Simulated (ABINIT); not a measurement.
A self-consistent single point of Nb₂C (P-3m1, 3 atoms in the cell) with ABINIT.

Level of theory: RPBE, norm-conserving pseudopotentials (PseudoDojo nc-sr-05 PBE standard, files made for PBE) (plane waves; ABINIT).

```xyz
3
Lattice="3.1015 0.0000 0.0000 -1.5507 2.6859 0.0000 0.0000 0.0000 4.9212" Properties=species:S:1:pos:R:3 pbc="T T T"
Nb     1.5507     0.8953     3.6842
Nb     0.0000     1.7906     1.2369
C      0.0000     0.0000     0.0000
```

Reference input (self-consistent single point, DFT, PBEsol, plane waves, norm-conserving pseudopotentials (PseudoDojo nc-sr-04 PBEsol standard)): pseudos = [Nb.upf, C.upf]; ecut = 41 Ha; ixc = -116133; occopt = 6; tsmear = 0.00367493 Ha; ngkpt = 10 10 6; nshiftk = 1; shiftk = 0 0 0; potentials = PseudoDojo nc-sr-04 PBEsol standard; nband = 21; kptopt = 1; nstep = 100. This run's input differs from it in these lines:

```diff
@@ -1,2 +1,2 @@
-# Nb2C, PseudoDojo nc-sr-04 PBEsol standard
+# Nb2C, PseudoDojo nc-sr-05 PBE standard
 pp_dirpath "./"
@@ -17,3 +17,3 @@
 ecut 41
-ixc -116133
+ixc 15
 occopt 6
```

Its files differ too (potentials: PseudoDojo nc-sr-04 PBEsol standard → PseudoDojo nc-sr-05 PBE standard).

The program printed (abridged):

```
--- !BeginCycle
solver: {iscf: 7, nstep: 100, nline: 4, wfoptalg: 0, }
tolerances: {toldfe: 1.00E-09, }
...

     iter   Etot(hartree)      deltaE(h)  residm     vres2
 ETOT  1  -130.24244528898    -1.302E+02 1.511E-01 3.047E+03
 ETOT  2  -130.17117851664     7.127E-02 5.006E-02 4.195E+03
 ETOT  3  -130.68994166149    -5.188E-01 1.466E-02 1.028E+01
 ETOT  4  -130.69176644109    -1.825E-03 1.481E-02 4.416E-01
 ETOT  5  -130.69173671267     2.973E-05 1.484E-03 6.669E-01
   [... 2 lines left out ...]
 ETOT  8  -130.69185739053    -2.843E-09 3.930E-04 2.632E-05
 ETOT  9  -130.69185739533    -4.806E-09 2.426E-04 3.431E-07
 ETOT 10  -130.69185739541    -7.387E-11 3.127E-04 3.612E-09
 ETOT 11  -130.69185739541    -1.450E-12 2.887E-04 4.086E-11
 At SCF step   11, etot is converged :
  for the second time, diff in etot=  1.450E-12 < toldfe=  1.000E-09

 Cartesian components of stress tensor (hartree/bohr^3)
  sigma(1 1)= -4.02745974E-04  sigma(3 2)=  0.00000000E+00
  sigma(2 2)= -4.02745975E-04  sigma(3 1)=  0.00000000E+00
  sigma(3 3)= -4.18227371E-04  sigma(2 1)=  1.07780295E-13

 ----iterations are completed or convergence reached----

 reduced coordinates (array xred) for    3 atoms
       0.666666666667      0.333333333333      0.748649998914
       0.333333333333      0.666666666667      0.251350001086
       0.000000000000      0.000000000000      0.000000000000
 cartesian forces (eV/Angstrom) at end:
    1     -0.00000000000000    -0.00000000000000    -0.11489959165949
    2      0.00000000000000     0.00000000000000     0.11489959165949
   [... lines left out ...]
 Fermi (or HOMO) energy (eV) =  14.41186   Average Vxc (eV)= -12.98187
   [... lines left out ...]
total_energy        : -1.30691857395409E+02
total_energy_eV     : -3.55630629896286E+03
band_energy         : -7.86527392785222E+00
...

-Cartesian components of stress tensor (GPa)         [Pressure=  1.2001E+01 GPa]
- sigma(1 1)= -1.18491937E+01  sigma(3 2)=  0.00000000E+00
- sigma(2 2)= -1.18491937E+01  sigma(3 1)=  0.00000000E+00
- sigma(3 3)= -1.23046720E+01  sigma(2 1)=  3.17100523E-09

 Calculation completed.
```

The run converged in 11 iterations. Against the reference run the pressure goes from 2.65 to 12.00 GPa and the largest force goes from 0.083 to 0.115 eV/Å.

The starting cell comes from a database of computed structures (which also holds hypothetical and non-ambient phases and stackings), without a prior relaxation at this level. Its lattice was rescaled by a random factor within 2.5 % of one. Spin polarisation is off. The potentials were made for another functional than the one used. With a pressure of about 12 GPa the cell is away from its equilibrium volume at this level.

Cost on one core of a shared machine: roughly 3 min.
